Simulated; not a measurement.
O interstitial in zinc-blende BN (start: void with 4N nearest; 64-site cell, 2×2×2 shifted sampling). All values below come from PBE, PAW (plane waves to 420 eV). Total energies of the localised charge states, counted from that of charge +1, and their image corrections (point charge with alignment); the host's valence-band maximum lies at 11.049 eV on the cells' energy zero and its gap is 4.46 eV.

```tsv
charge	moment (μB)	E − E(first) (eV)	correction (eV)
+1	1.0	0.000	0.591
0	not spin-polarised	12.374	0.000
−1	1.0	28.858	0.119
−2	not spin-polarised	42.664	0.750
```

Task: Derive the transition levels above the valence-band maximum and say which of them are thermodynamic.

Result: A level is the Fermi energy at which two charges have equal formation energy: ε(q/q′) = [E(q′) + corr(q′) − E(q) − corr(q)] / (q − q′) − E_VBM.
ε(+1/0) = [(12.374 + 0.000) − (0.000 + 0.591)] / 1 − 11.049 = 0.73 eV
ε(0/−1) = [(28.858 + 0.119) − (12.374 + 0.000)] / 1 − 11.049 = 5.55 eV
ε(−1/−2) = [(42.664 + 0.750) − (28.858 + 0.119)] / 1 − 11.049 = 3.39 eV
Thermodynamic levels at least 0.1 eV inside the gap: (+1/0) at 0.73 eV. They hold to tenths of an eV in this cell. Charges with a result: +1, 0, −1, −2. Others weren't obtained, and one of them could lie lower, also by skipping a charge. The geometries come from one start. Flagged in the runs: a doubtful potential alignment, a strain field that reaches the edge of the cell.
